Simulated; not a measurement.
Coverage and cell size: Cl on the (111) surface of fcc Cu, one adsorbate a cell, in each cell the lowest of the starts that converged. Energies against ½ Cl2(g), without dispersion, zero-point or thermal terms; small cells hold the layer to their symmetry. In the two smaller cells Cl sits on top of a Cu atom, in the largest in a threefold hollow, so site and coverage change together, and hollow sites may lie lower in the small cells too. A negative adsorption energy means that the adsorbate is more stable on the surface than in its reference.

Computed with PBE (plane waves to 420 eV, PAW).

| area an adsorbate, end state | atoms | E_ads (eV) | height (Å) | Δ work function (eV) | rough cost |
|---|---|---|---|---|---|
| 6 Å², bonded to Cu | 5 | … | 2.37 | … | about 28 core-seconds (a rough figure) |
| 11 Å², bonded to Cu | 9 | -0.75 | 2.34 | 1.02 | about 100 core-seconds (a rough figure) |
| 23 Å², bonded to 3 Cu | 17 | -1.74 | 1.89 | 0.49 | about 2.4 core-minutes (a rough figure) |

### Question
Fill in the missing entries.

### Answer

- 6 Å², bonded to Cu, E_ads (eV): 0.49
- 6 Å², bonded to Cu, Δ work function (eV): 0.43
